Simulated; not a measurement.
Effect of x(Pb) = 0.75, 8 atoms, Amm2 on MoP

Take MoP (space group P-6m2, No. 187; a = 3.206 Å, c = 3.174 Å) as the base.

The other end (x = 1) is PbP (space group P-6m2, No. 187; a hypothetical phase, not in the database extracts checked): 24.00 Å³/atom, gap zero; this end may not be an ambient phase.

The change: Pb replaces 75.0 % of the Mo, ordered in a cell of 8 atoms (starting symmetry Amm2) and fully relaxed.

Method: PBEsol, PAW, 420 eV (without spin-orbit coupling). Γ-centred 13×7×7 mesh, Fermi–Dirac width 0.05 eV, for the changed cell.

| quantity | base | changed | shift |
|---|---|---|---|
| volume per atom | 14.13 Å³ | 22.55 Å³ | +8.42 Å³ |
| density | 7.46 g/cm³ | 7.75 g/cm³ | +0.29 g/cm³ |
| shortest interatomic distance (Mo–P in the base, P–P in the changed cell, where the shortest Mo–P is 2.413 Å) | 2.438 Å | 2.272 Å | -0.166 Å |
| band gap | zero | zero | – |
| mixing energy (to 0.01 eV only: unlike meshes or grids) (against an end that may be hypothetical) | – | +0.03 eV/atom | – |
| deviation of the volume from the linear (Vegard-type) interpolation | – | +4.7 % | – |

Final structure:

```yaml
crystal:
  lattice:
    - [3.64012, 0.00000, 0.00000]
    - [0.00000, 3.67423, 6.74330]
    - [0.00000, -3.67423, 6.74330]
  atoms:
    - { symbol: Pb, position: [0.00000, 0.99324, 0.99324] }
    - { symbol: Pb, position: [0.50000, 0.75172, 0.75172] }
    - { symbol: Mo, position: [0.00000, 0.52407, 0.52407] }
    - { symbol: Pb, position: [0.50000, 0.22715, 0.22715] }
    - { symbol: P, position: [0.50000, 0.58980, 0.28058] }
    - { symbol: P, position: [0.00000, 0.41693, 0.88318] }
    - { symbol: P, position: [0.50000, 0.28058, 0.58980] }
    - { symbol: P, position: [0.00000, 0.88318, 0.41693] }
```

These are small ordered cells, not random alloys; other orderings at the same x differ. No phonon test of stability was made. All final runs are without spin polarisation. An odd electron count without spin: MoP and PbP. MoPb3P4 has a high density of states at the Fermi level and may be magnetic at this level.
